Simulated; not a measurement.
Consider the following.

```
CELL_PARAMETERS angstrom
      0.00000     3.05078     3.05078
      3.05078     0.00000     3.05078
      3.05078     3.05078     0.00000
ATOMIC_POSITIONS crystal
  Pb 0.00000 0.00000 0.00000
  Se 0.50000 0.50000 0.50000
```

The numbers are results of PBEsol with spin-orbit coupling, rigid bands (plane waves, PAW), not measurements. Geometry: cell and atoms relaxed with PBEsol.

Question: What conductivity effective mass do dilute electrons have at 300 K?

Answer: 0.25 mₑ.

Question: What conductivity effective mass do dilute holes have at 300 K?

Answer: 0.29 mₑ.

Question: And the band gap?

Answer: 0.30 eV at this level. It doesn't fall short of the measured gap, as semilocal gaps usually do, but that is no sign of a correct band order.

Rigid bands, one relaxation time for all states, no polarons. With spin-orbit coupling this level can invert the band order at L, and then gap and masses differ in kind from the real crystal's.
